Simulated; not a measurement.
This concerns the surface energy of the Pt(111) slab, the mean of its two faces. Reaction: 4 Pt (fcc) → cell A.

Cell A: a slab of Pt (fcc, Fm-3m) cut along (111), 4 atoms, hexagonal cell of 2.81 Å (6.8 Å²), symmetry P-3m1, 6.9 Å thick under 16 Å of vacuum, in-plane vectors held at the crystal's; planes from bottom to top: Pt × 4; all atoms within 0.5 Å of the crystal's sites, so no reconstruction; spin state with PBE: run without spin, k-point mesh 19×19×1.
```
Pt
1.0
    2.80863     0.00000     0.00000
    1.40432     2.43235     0.00000
    0.00000     0.00000    22.87971
Pt
4
Direct
  0.33333   0.33333   0.34992
  0.66667   0.66667   0.45044
  0.00000   0.00000   0.54956
  0.33333   0.33333   0.65008
```

Reference: Pt (fcc, Fm-3m), 1 atom in the cell, a perfect crystal on lattice vectors that match the other cells', k-point mesh 19×19×20 on the run's own vectors.

Plane-wave PAW calculations with the program, its default PAW set, cutoff 420 eV, 500 eV for r2SCAN. The structures are at rest with PBE, within the held lattices; other levels are single points on them. Neutral cells; Fermi-Dirac smearing of at most 0.10 eV in the solids, energies taken to zero width. The lattices are those relaxed with PBE, so at other levels the solids can be strained, which adds to the spread. A dispersion term (D3(BJ), or D4 for r2SCAN) was computed beside these levels and is taken off wherever the name lacks it. No zero-point or thermal terms. Spin-orbit coupling is left out. No correction for cell size.

Problem. Estimate the value that PBE returns for this input.

Solution. 1.49 J/m², for 4 Pt (fcc) → cell A.

Problem. How does the value move with the functional?

Solution. 
```tsv
Level	value (J/m²)	less PBE
PBE+D3(BJ)	2.38	0.89
r2SCAN+D4	2.03	0.54
```

The levels span 0.89 J/m², from PBE (1.49) to PBE+D3(BJ) (2.38).
